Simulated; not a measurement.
Start of a relaxation of (GaAs)14/(InP)4 zinc blende (001) superlattice on InP:

```
CELL_PARAMETERS angstrom
      4.21475     0.00000     0.00000
      0.00000     4.21475     0.00000
      0.00000     0.00000    51.10452
ATOMIC_POSITIONS crystal
  Ga 0.00000 0.00000 0.00000
  As 0.50000 0.00000 0.02739
  Ga 0.50000 0.50000 0.05478
  As 0.00000 0.50000 0.08217
  Ga 0.00000 0.00000 0.10956
  As 0.50000 0.00000 0.13695
  Ga 0.50000 0.50000 0.16434
  As 0.00000 0.50000 0.19173
  Ga 0.00000 0.00000 0.21912
  As 0.50000 0.00000 0.24651
  Ga 0.50000 0.50000 0.27390
  As 0.00000 0.50000 0.30129
  Ga 0.00000 0.00000 0.32868
  As 0.50000 0.00000 0.35607
  Ga 0.50000 0.50000 0.38346
  As 0.00000 0.50000 0.41085
  Ga 0.00000 0.00000 0.43824
  As 0.50000 0.00000 0.46563
  Ga 0.50000 0.50000 0.49302
  As 0.00000 0.50000 0.52041
  Ga 0.00000 0.00000 0.54780
  As 0.50000 0.00000 0.57519
  Ga 0.50000 0.50000 0.60258
  As 0.00000 0.50000 0.62997
  Ga 0.00000 0.00000 0.65736
  As 0.50000 0.00000 0.68475
  Ga 0.50000 0.50000 0.71214
  As 0.00000 0.50000 0.73953
  In 0.00000 0.00000 0.76779
  P  0.50000 0.00000 0.79693
  In 0.50000 0.50000 0.82606
  P  0.00000 0.50000 0.85520
  In 0.00000 0.00000 0.88433
  P  0.50000 0.00000 0.91347
  In 0.50000 0.50000 0.94260
  P  0.00000 0.50000 0.97174
```

Computed with PBE (plane waves to 420 eV, PAW). Scalar-relativistic, without spin–orbit coupling. Its k-point mesh 7×7×1, Fermi–Dirac width 0.01 eV.

Held fixed: cell quantities a, b, angles; free forces relaxed under 0.02 eV/Å.

Question: What does it relax into, and how much energy is released?

Answer: The energy falls by 0.163 eV, and the end has space group Pmm2, which the start had and the run cannot lower.

```
CELL_PARAMETERS angstrom
      4.21475     0.00000     0.00000
      0.00000     4.21475     0.00000
      0.00000     0.00000    50.82983
ATOMIC_POSITIONS crystal
  Ga 0.00000 0.00000 0.00005
  As 0.50000 0.00000 0.02734
  Ga 0.50000 0.50000 0.05462
  As 0.00000 0.50000 0.08197
  Ga 0.00000 0.00000 0.10932
  As 0.50000 0.00000 0.13666
  Ga 0.50000 0.50000 0.16401
  As 0.00000 0.50000 0.19135
  Ga 0.00000 0.00000 0.21870
  As 0.50000 0.00000 0.24604
  Ga 0.50000 0.50000 0.27338
  As 0.00000 0.50000 0.30072
  Ga 0.00000 0.00000 0.32807
  As 0.50000 0.00000 0.35541
  Ga 0.50000 0.50000 0.38275
  As 0.00000 0.50000 0.41008
  Ga 0.00000 0.00000 0.43743
  As 0.50000 0.00000 0.46476
  Ga 0.50000 0.50000 0.49210
  As 0.00000 0.50000 0.51943
  Ga 0.00000 0.00000 0.54677
  As 0.50000 0.00000 0.57410
  Ga 0.50000 0.50000 0.60144
  As 0.00000 0.50000 0.62877
  Ga 0.00000 0.00000 0.65612
  As 0.50000 0.00000 0.68346
  Ga 0.50000 0.50000 0.71086
  As 0.00000 0.50000 0.73792
  In 0.00000 0.00000 0.76960
  P  0.50000 0.00000 0.79892
  In 0.50000 0.50000 0.82827
  P  0.00000 0.50000 0.85757
  In 0.00000 0.00000 0.88687
  P  0.50000 0.00000 0.91619
  In 0.50000 0.50000 0.94548
  P  0.00000 0.50000 0.97499
```
